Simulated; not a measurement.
PbTiO3 under a change: Ti on a Pb site (antisite), symmetric start

Base system: a 20-atom supercell of PbTiO₃ (space group P4mm, No. 99; a = 3.859 Å, c = 4.269 Å) at its relaxed geometry.

Perturbation: one Pb atom is replaced by Ti, atoms relaxed at fixed cell.

Method: PBEsol (PAW; 420 eV plane waves; spin-orbit coupling left out), earlier PAW set. Settings: 5×5×5 k-points, 0.01 eV Fermi–Dirac smearing.

| quantity | base | changed | shift |
|---|---|---|---|
| pressure | 0.0 GPa | 0.0 GPa | 0.0 GPa |
| gap of the supercell | 1.71 eV | zero | – |
| energy gained by relaxation | – | 2.16 eV | – |
| largest displacement of a host atom from its site in the perfect cell | – | 0.08 Å | – |
| shift of the substituted atom off its lattice site | – | 0.94 Å | – |

Final structure:

```
CELL_PARAMETERS angstrom
      3.85890    -3.85890    -4.26915
     -3.85890     3.85890    -4.26915
      3.85890     3.85890     4.26915
ATOMIC_POSITIONS crystal
  Ti 0.52420 0.52420 0.50932
  Ti 0.01488 0.01488 0.49068
  Ti 0.01488 0.52420 0.00000
  Ti 0.52420 0.01488 0.00000
  Ti 0.39342 0.39342 0.00000
  Pb 0.99992 0.99992 0.00000
  Pb 0.00906 0.50906 0.50000
  Pb 0.50906 0.00906 0.50000
  O  0.30972 0.30972 0.49245
  O  0.81727 0.81727 0.50755
  O  0.81727 0.30972 0.00000
  O  0.30972 0.81727 0.00000
  O  0.56329 0.32243 0.24087
  O  0.06955 0.81367 0.25587
  O  0.08156 0.32243 0.75913
  O  0.55780 0.81367 0.74413
  O  0.32243 0.56329 0.24087
  O  0.81367 0.06955 0.25587
  O  0.81367 0.55780 0.74413
  O  0.32243 0.08156 0.75913
```

The magnetic state is the one reached from the starting moments; the real material's order can differ, and small cells can't hold many antiferromagnetic ones. In so small a cell the defect repeats every few ångströms: this is an ordered compound, not a dilute defect. A case with no gap was solved on a k-mesh chosen for an insulator, which is coarse for it. The defect started on the symmetric site and kept its symmetry, so it may sit on a saddle. Spin-orbit coupling, missing from the scalar runs, can matter with Pb. No Hubbard U is applied, and correlation can decide whether such a compound is a metal. Spin-polarised in the final run: Ti on a Pb site (antisite); the other runs are not. The defect cell is spin-polarised and ends with 1.3 μB, a fractional moment that hangs on the mesh and smearing.
